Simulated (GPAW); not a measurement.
A short convergence ladder for PbS (Fm-3m, 2 atoms in the cell)

```
PbS
1.0
    0.00000     2.95515     2.95515
    2.95515     0.00000     2.95515
    2.95515     2.95515     0.00000
Pb S
1 1
Direct
  0.00000   0.00000   0.00000
  0.50000   0.50000   0.50000
```

Base method: PBEsol, GPAW PAW datasets PBEsol (made by gpaw-setup) (plane waves; GPAW 25.7.0).

Base settings: mode = pw; ecut = 600 eV; xc = PBEsol; kpts = 6 6 6; mesh shift (steps) = 0 0 0; occupations.name = fermi-dirac; occupations.width = 0.02 eV; nbands = -4; convergence.density = 1e-05 e/electron; convergence.energy = 1e-05 eV/electron.

**The force threshold of a relaxation**

On PbS (I4mm, 2 atoms in the cell): one atom moved by 0.15 angstrom, then the atoms relaxed in the fixed cell. They don't return to the rocksalt sites: the run ends in a polar, off-centre structure slightly lower in free energy than the undistorted cell on this 6 6 6 mesh. Real PbS is rocksalt, and so small an energy difference may come from the mesh.

In this ladder: optimizer = BFGS.

The mesh stays at the base's, so the ladder's end is converged at best in this setting alone.

Only quantities that move along the ladder and can be compared are tabulated.

| fmax | free energy less the last step's (meV/atom) | largest force left (eV/Å) | relaxation steps |
|---|---|---|---|
| 0.2 eV/Å | 1.44 | 0.0814 | 0 |
| 0.05 eV/Å | 0.23 | 0.0266 | 2 |
| 0.02 eV/Å | 0.03 | 0.0100 | 3 |
| 0.005 eV/Å | 0.00 | 0.0010 | 4 |
| 0.001 eV/Å | 0.00 | 0.0010 | 4 |

Coarsest fmax that holds the largest force left within 0.01 eV/Å of the last step, with all finer ones: 0.02 eV/Å; the step before is off by 0.026 eV/Å.

Coarsest fmax that holds the free energy within 0.2 meV/atom of the last step, with all finer ones: 0.02 eV/Å; the step before is off by 0.23 meV/atom.

On the base run: the starting cell has typed, rounded lattice constants, without a prior relaxation at this level. Its lattice was rescaled by up to half a per cent.
